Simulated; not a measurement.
A relaxation of the atoms of LiF (I4mm, 2 atoms in the cell) with the program.

Level of theory: PBE (plane waves, PAW).

The change in words: one atom moved by 0.15 angstrom; relax: default → atoms; relax.f_tol: default → 0.005 eV/Å. Reference geometry:
```xyz
2
Lattice="0.0000 2.0210 2.0210 2.0210 0.0000 2.0210 2.0210 2.0210 0.0000" Properties=species:S:1:pos:R:3 pbc="T T T"
Li     0.0000     0.0000     0.0000
F      2.0210     2.0210     2.0210
```

Reference input (self-consistent single point, DFT, PBE, plane waves, default PAW files): basis.ecutwfc = 30.9 Ry; kpoints.mp_grid.grid = 10 10 10; hamiltonian.xc = pbe; hamiltonian.pseudopotentials = {kind: paw} (the program's default PAW files); scf.occupations.method = fermi_dirac; scf.occupations.width = 0.0037 Ry. This run's input differs from it in these lines:

```diff
@@ -6,3 +6,3 @@
   atoms:
-    - { symbol: Li, position: [0.00000000, 0.00000000, 0.00000000] }
+    - { symbol: Li, position: [0.03711000, 0.03711000, -0.03711000] }
     - { symbol: F, position: [0.50000000, 0.50000000, 0.50000000] }
@@ -21,2 +21,4 @@
     width: 0.0037 Ry
+relax:
+  f_tol: 0.005
 output:
```

Log, with long lists cut:

```
   [... SCF lines of the steps left out ...]
relax step   1: F+E_penalty+E_count = -1016.15077943 eV  Δ(F+E_penalty+E_count) = +0.000e0 eV  max|allowed force component| = 2.779e-1 eV/Å  Δτ_max = 0.0000 Å  (6 SCF iters, dr2 threshold 6.25e-7 eV, accepted)
relax step   2: F+E_penalty+E_count = -1016.15427971 eV  Δ(F+E_penalty+E_count) = -3.500e-3 eV  max|allowed force component| = 2.444e-1 eV/Å  Δτ_max = 0.0067 Å  (4 SCF iters, dr2 threshold 4.83e-6 eV, accepted)
relax step   3: F+E_penalty+E_count = -1016.16953527 eV  Δ(F+E_penalty+E_count) = -1.526e-2 eV  max|allowed force component| = 6.983e-3 eV/Å  Δτ_max = 0.0659 Å  (6 SCF iters, dr2 threshold 3.73e-6 eV, accepted)
relax step   4: F+E_penalty+E_count = -1016.16953534 eV  Δ(F+E_penalty+E_count) = -6.677e-8 eV  max|allowed force component| = 7.002e-3 eV/Å  Δτ_max = 0.0000 Å  (3 SCF iters, accepted)
relax step   5: F+E_penalty+E_count = -1016.16955187 eV  Δ(F+E_penalty+E_count) = -1.653e-5 eV  max|allowed force component| = 2.680e-4 eV/Å  Δτ_max = 0.0023 Å  (5 SCF iters, accepted)
the relaxation is at rest under the 8 symmetry operations that the run kept from its start: a minimum is not shown …
Stability not checked: this state was not tested for a lower state beside it, because too few of the mixer's solves of this state at the end of the SCF gave a …
Free energy (F): -1016.169552 eV
Internal energy: -1016.169552 eV  (E = F + TS)
E sigma→0 (E₀):  -1016.169552 eV
Fermi energy:    5.509477 eV
--- Forces (eV/Å), atoms counted from 1 ---
  atom   1  Li     0.00000000     0.00000000    -0.00026282
  atom   2  F     -0.00000000     0.00000000     0.00027322
   [... lines left out ...]
--- Relaxed structure (5 steps of the walk, 5 accepted, 0 SCFs on fresh bases) ---
  F+E_penalty+E_count = -1016.16955187 eV   max|allowed force component| = 2.680e-4 eV/Å
  atoms:
    - { symbol: Li, position: [0.018577521052451737, 0.018577521052451737, -0.018577521052451737] }
    - { symbol: F, position: [0.5185324789475484, 0.5185324789475484, 0.4814675210524516] }
```

The run converged.  The full log also holds: “iter 5 did not close the SCF: its close was put off for the readings that it lacked (scf_convergence_deferred on its scf_iter line)”.

Summary of the result:
- Free energy E − TS (on the zero of these files): -1016.1696 eV
- Top of the valence band (on the code's own zero): 0.91 eV
- Gap on the k-point mesh: 9.00 eV
- Pressure: 1.34 GPa
- Relaxation steps: 5

The starting cell has typed, rounded lattice constants, without a prior relaxation at this level. Its lattice was rescaled by up to half a per cent. For this run, on top of that: one atom moved by 0.15 angstrom. The relaxation keeps the symmetry of its start, so its end need not be a minimum. The program's pressure includes its estimate of the finite-basis (Pulay) stress. Without the estimate this run gives 0.68 GPa.

Keys are those of the program.
